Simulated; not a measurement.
A geometry from early in the relaxation of P on a O site (middle of the slab) in a 2x1 cell of the 1x1 (100) surface of monoclinic ZrO2 (cut with top plane 2 O).

Host crystal: monoclinic ZrO2, with a band gap (PBE, scalar-relativistic without spin-orbit coupling).

```yaml
crystal:
  lattice:
    - [10.48354, 0.00000, 0.00000]
    - [0.00000, 5.37884, 0.00000]
    - [0.00000, 0.00000, 29.00000]
  atoms:
    - { symbol: O, position: [0.09812, 0.87249, 0.33776] }
    - { symbol: O, position: [0.59812, 0.87249, 0.33776] }
    - { symbol: O, position: [0.15188, 0.37249, 0.33776] }
    - { symbol: O, position: [0.65188, 0.37249, 0.33776] }
    - { symbol: Zr, position: [0.03568, 0.16480, 0.37381] }
    - { symbol: Zr, position: [0.53578, 0.17012, 0.37307] }
    - { symbol: Zr, position: [0.21381, 0.66126, 0.37428] }
    - { symbol: Zr, position: [0.71961, 0.66481, 0.37222] }
    - { symbol: O, position: [0.37295, 0.90580, 0.39727] }
    - { symbol: O, position: [0.87181, 0.90156, 0.40072] }
    - { symbol: O, position: [0.38102, 0.40060, 0.39690] }
    - { symbol: O, position: [0.88062, 0.40330, 0.40047] }
    - { symbol: O, position: [0.12105, 0.43362, 0.42442] }
    - { symbol: O, position: [0.62876, 0.43773, 0.42240] }
    - { symbol: O, position: [0.12446, 0.93174, 0.42351] }
    - { symbol: O, position: [0.63512, 0.94797, 0.42239] }
    - { symbol: Zr, position: [0.27659, 0.15162, 0.44938] }
    - { symbol: Zr, position: [0.78090, 0.17748, 0.45155] }
    - { symbol: Zr, position: [0.49015, 0.69393, 0.44415] }
    - { symbol: Zr, position: [0.97319, 0.67190, 0.45172] }
    - { symbol: P, position: [0.33228, 0.52472, 0.49197] }
    - { symbol: O, position: [0.83350, 0.50311, 0.48814] }
    - { symbol: O, position: [0.42264, 0.01174, 0.48664] }
    - { symbol: O, position: [0.91615, 0.99930, 0.48807] }
    - { symbol: O, position: [0.07955, 0.66920, 0.51453] }
    - { symbol: O, position: [0.58547, 0.67807, 0.51127] }
    - { symbol: O, position: [0.16115, 0.16778, 0.51424] }
    - { symbol: O, position: [0.66620, 0.17354, 0.51237] }
    - { symbol: Zr, position: [0.02361, 0.99899, 0.55014] }
    - { symbol: Zr, position: [0.52535, 0.00204, 0.54923] }
    - { symbol: Zr, position: [0.20503, 0.49869, 0.55895] }
    - { symbol: Zr, position: [0.72080, 0.50186, 0.54912] }
    - { symbol: O, position: [0.36784, 0.73960, 0.57867] }
    - { symbol: O, position: [0.86816, 0.73619, 0.57700] }
    - { symbol: O, position: [0.37621, 0.23717, 0.57771] }
    - { symbol: O, position: [0.87555, 0.23828, 0.57676] }
    - { symbol: O, position: [0.11095, 0.25823, 0.60513] }
    - { symbol: O, position: [0.61899, 0.27413, 0.59973] }
    - { symbol: O, position: [0.12207, 0.77692, 0.60354] }
    - { symbol: O, position: [0.62764, 0.77366, 0.59964] }
    - { symbol: Zr, position: [0.28597, 0.00911, 0.62818] }
    - { symbol: Zr, position: [0.78299, 0.01070, 0.62671] }
    - { symbol: Zr, position: [0.46278, 0.51208, 0.62713] }
    - { symbol: Zr, position: [0.95563, 0.50975, 0.62821] }
    - { symbol: O, position: [0.34705, 0.30431, 0.66381] }
    - { symbol: O, position: [0.84163, 0.30067, 0.66429] }
    - { symbol: O, position: [0.40159, 0.80171, 0.66455] }
    - { symbol: O, position: [0.89659, 0.80381, 0.66412] }
```

Set-up: 48 atoms, 9.4 Å thick at the start (thin: gaps and levels are the slab's own); mesh 2x4x1; 0.01 eV smearing; dipole correction on; one frame; no symmetry held; spin-polarised, no spin-orbit, no U.

**Question.** Which of the free atoms feel forces over three tenths of the largest with PBE, and what are they? Held atoms (counted from 1): 1, 2, 3, 4.

**Answer.** 

```
atom  Fx (eV/Å)     Fy     Fz
----  ---------  -----  -----
P21        0.20   0.77  -0.32
Zr31      -0.39  -0.11   0.65
Zr19       0.41  -0.15  -0.55
Zr17      -0.07  -0.63   0.03
O23       -0.04   0.50  -0.21
O27       -0.20  -0.17   0.33
O39        0.11  -0.40   0.00
O25        0.07  -0.19   0.33
Zr18      -0.31  -0.11  -0.05
O14       -0.12   0.24   0.15
O33       -0.16   0.00   0.22
Zr5        0.12  -0.23   0.05
Zr8       -0.17   0.18  -0.08
Zr29       0.03   0.13  -0.22
Zr30      -0.01   0.06  -0.25
Zr44      -0.14   0.00   0.22
```
